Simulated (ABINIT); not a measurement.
Checking a run of ABINIT on CaMn₃O₄ (Cmmm, 8 atoms in the cell). The aim is a self-consistent single point with DFT, PBEsol+U, plane waves, PAW (JTH v2.0 PBE PAW, files made for PBE).

Cell that was meant: a = 5.5058 Å, b = 5.5058 Å, c = 3.1937 Å, α = 90.00°, β = 90.00°, γ = 109.54°.

Part of the input:

```
      0 0 0
occopt 7
tsmear 0.00073499
nband 44
kptopt 1
ngkpt 3 3 4
nshiftk 1
```

Log, with long lists cut:

```
 Symmetries : space group Cm m m (# 65); Bravais oC (1-face-center ortho.)

 -outvars: echo values of preprocessed input variables --------
   [... lines left out ...]
         ecut(hartree)=     30.000   => boxcut(ratio)=   2.01605

 Fine grid specifications (used for densities):

 getcut: wavevector=  0.0000  0.0000  0.0000  ngfft=  75  75  45
         ecut(hartree)=     60.000   => boxcut(ratio)=   2.03985

   9.80515197E+03                                ecore*ucvol(ha*bohr**3)

_setup2: Arith. and geom. avg. npw (full set) are    4831.000    4830.982

 ******************************************
 DFT+U Method used: FLL
 ******************************************
--- !BeginCycle
solver: {iscf: 17, nstep: 100, nline: 4, wfoptalg: 10, }
tolerances: {tolvrs: 1.00E-11, }
...

     iter   Etot(hartree)     deltaE(h) residm    nres2    magn
 ETOT  1  -397.33285538299    -3.97E+02 6.76E+00 2.43E+03 3.778
 ETOT  2  -429.79852861670    -3.25E+01 7.96E-01 1.01E+04 0.800
 ETOT  3  -415.39957706868     1.44E+01 5.85E-01 7.48E+02 9.000
 ETOT  4  -415.91041527134    -5.11E-01 1.74E-01 1.86E+03 1.222
 ETOT  5  -415.43381756508     4.77E-01 5.24E-02 2.13E+02 9.000
   [... 89 lines left out ...]
 ETOT 95  -415.55046075762    -2.33E-11 8.26E-04 7.13E-11 9.000
 ETOT 96  -415.55046075764    -2.58E-11 1.13E-03 3.09E-11 9.000
 ETOT 97  -415.55046075765    -1.06E-11 5.17E-04 2.07E-11 9.000
 ETOT 98  -415.55046075765    -2.27E-13 6.15E-04 3.96E-12 9.000
 At SCF step   98       nres2   =  3.96E-12 < tolvrs=  1.00E-11 =>converged.

 Cartesian components of stress tensor (hartree/bohr^3)
  sigma(1 1)=  2.67989849E-04  sigma(3 2)=  0.00000000E+00
  sigma(2 2)=  1.72445915E-04  sigma(3 1)=  0.00000000E+00
  sigma(3 3)=  2.02081483E-04  sigma(2 1)=  0.00000000E+00

 Integrated electronic and magnetization densities in atomic spheres:
 Radius=ratsph(iatom), smearing ratsm=  0.0000. Diff(up-dn)=approximate z local magnetic moment.
 Atom    Radius    up_density   dn_density  Total(up+dn)  Diff(up-dn)
    1   1.91415     3.742297     3.742626      7.484923    -0.000328
    2   2.11192     8.734777     4.266152     13.000928     4.468625
    3   2.11192     8.734777     4.266152     13.000928     4.468625
   [... lines left out ...]
 Total magnetization (from the atomic spheres):             8.389154
 Total magnetization (exact up - dn):                       9.000008
 Fermi (or HOMO) energy (hartree) =   0.26189   Average Vxc (hartree)=  -0.42383
 Fermi (or HOMO) energy (eV) =   7.12645   Average Vxc (eV)= -11.53297
   [... lines left out ...]
total_energy        : -4.15550460657541E+02
total_energy_eV     : -1.13077030981522E+04
...

-Cartesian components of stress tensor (GPa)         [Pressure= -6.3012E+00 GPa]
- sigma(1 1)=  7.88453223E+00  sigma(3 2)=  0.00000000E+00
- sigma(2 2)=  5.07353314E+00  sigma(3 1)=  0.00000000E+00
- sigma(3 3)=  5.94544150E+00  sigma(2 1)=  0.00000000E+00

 Calculation completed.
```

Is anything amiss in this input, and did it matter?

The run is not sound. The fault is too few bands. In this spin-polarised run each band holds one electron per spin channel, so 44 bands fill the majority channel completely and cap the net moment at 9 μB per cell, where the sound run reaches 15 μB. The third Mn atom cannot keep its high-spin moment. Smearing also needs some empty bands above the Fermi level in both channels. To fix it, raise the band count or leave it to the default. The run converged in 98 iterations without an error; against the sound input the free energy rises by 342 meV/atom, the pressure goes from 1.97 to -6.30 GPa, the largest force goes from 0.008 to 1.016 eV/Å and the size of the net moment goes from 1.87 to 1.12 μB/atom.

The sound input it was made from differs as follows (other fixes are possible):
```diff
-nband 44
+nband 58
```

With that input, the run converged in 29 iterations: free energy E − TS -11310.44 eV; top of the valence band (on the code's own zero) 6.93 eV; gap on the k-point mesh 1.58 eV; pressure 1.97 GPa; largest force (vector length) 0.008 eV/Å (DFT, PBEsol+U, plane waves, PAW (JTH v2.0 PBE PAW, files made for PBE)).

On the sound input: the starting cell comes from a database of computed structures (which also holds hypothetical and non-ambient phases and stackings), without a prior relaxation at this level. Its lattice was rescaled by a random factor within 2.5 % of one. The magnetic order is ferromagnetic, as reached from the typed start with all Mn moments parallel; others were not searched systematically. With U or open f shells several self-consistent states can exist. The potentials were made for another functional than the one used. The shifted mesh does not hold Γ, so a gap read on it misses any band edge there.

These are the values that this program gave, and no reference: the one-centre exchange-correlation terms come from a truncated expansion.
